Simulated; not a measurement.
Structures of equal composition on the (111) surface of fcc Pt: a pseudomorphic layer of Cu in the host's stacking; a pseudomorphic layer of Cu in the other hollow. The slabs share one bottom face, and each structure is named by its start. These are constructed structures in small cells; real faces may alloy, dewet or reconstruct in larger ones, and not all known structures of the face are among them. Slabs of six Pt layers under the Cu layer, Fermi-Dirac smearing of 0.1 eV. Bottom of the slabs: a bare face, its two planes held. Relaxed from the named starts with such symmetry as they have, on meshes of like density; energies extrapolated to zero smearing; no spin-orbit coupling, no U. Spin-polarised runs, if any, are marked in brackets, and their order is one that fits the cell; the others ran without spin.

All values below come from PBE (plane waves to 420 eV, PAW).

Rank these by energy per 1x1 cell (lowest first), as PBE gives it.

a pseudomorphic layer of Cu in the host's stacking (0.000 eV), a pseudomorphic layer of Cu in the other hollow (0.041 eV)
